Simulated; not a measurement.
Consider a 32-atom cell of Pb(Se,Te) started in the rock salt structure, site fractions Se 0.500, Te 0.500, short-range order -0.04 among the nearest mixed sites (0 is random, a negative value favours unlike neighbours), space group P1 at the end. Its start:

```xyz
32
Lattice="-6.3940 6.3948 6.3951 6.3946 -6.3950 6.3958 6.3943 6.3952 -6.3953" Properties=species:S:1:pos:R:3 pbc="T T T"
Pb     6.3914     3.3411    -3.3608
Pb     6.5381    -0.1585     0.0002
Pb     6.3955    -3.3443     3.1999
Pb     3.3275     6.5174    -3.1965
Pb    -0.1324     0.0036    -0.0021
Pb     3.0382     3.3433     0.0002
Pb     3.0429     0.0025     3.2017
Pb     6.5212     3.3284     3.3484
Pb     3.3467    -3.3317     6.5260
Pb     0.1390     6.4013     0.0006
Pb    -0.1249     3.0671     3.1998
Pb     3.3432     6.3940     3.1969
Pb    -0.1296     0.1454     6.3955
Pb     3.2018     3.3380     6.3951
Pb    -3.3392     6.2569     3.1946
Pb    -3.1947     3.0643     6.2685
Te     3.1770     0.0011     6.4120
Se    -3.1772     3.1671     3.2173
Se     3.2133     6.4271    -0.0186
Se    -0.0221     3.1655     6.3747
Te     3.1787     3.2227     3.2111
Se    -0.0155     0.0038     9.6196
Se     0.0178     9.6362    -0.0120
Te     3.1368    -0.0365    -0.0159
Te     0.0146     6.3562     3.1859
Te     3.2121    -3.2278     3.1766
Se     9.6471    -0.0015     0.0182
Se    -0.0130     3.1508     0.0194
Te     3.1869     3.2330    -3.2097
Se    -0.0457     0.0300     3.1732
Te     6.4114     3.2400     0.0189
Te     6.4515     0.0044     3.2099
```

The mixing enthalpy is taken against the end members in the rock salt type, relaxed in the same cell and mesh.

Computed with PBE (plane waves to 420 eV, PAW). Spin–orbit coupling is left out; with elements this heavy it can move edges by tenths of an eV. Its k-point mesh 3×3×3, Fermi–Dirac width 0.01 eV.

| end member | weight | volume per atom (Å³) | PBE gap (eV) |
|---|---|---|---|
| PbSe | 0.500 | 30.14 | 0.44 |
| PbTe | 0.500 | 35.52 | 0.83 |

Problem. Predict the alloy's volume, bond lengths, mixing enthalpy and gap.

Solution. 
* **volume per atom**: 32.79 Å³
* **Pb–Se bonds (within 1.22 times the sum of covalent radii)**: 3.154 Å on average, from 3.103 to 3.227 (48)
* **Pb–Te bonds (within 1.22 times the sum of covalent radii)**: 3.250 Å on average, from 3.193 to 3.309 (48)
* **mixing enthalpy per site of the mixed sublattice**: 32 meV
* **departure of the mean lattice parameter from Vegard's line**: under 0.15 %, inside the noise of the relaxations
* **PBE gap over the mesh and listed points off it**: 0.38 eV
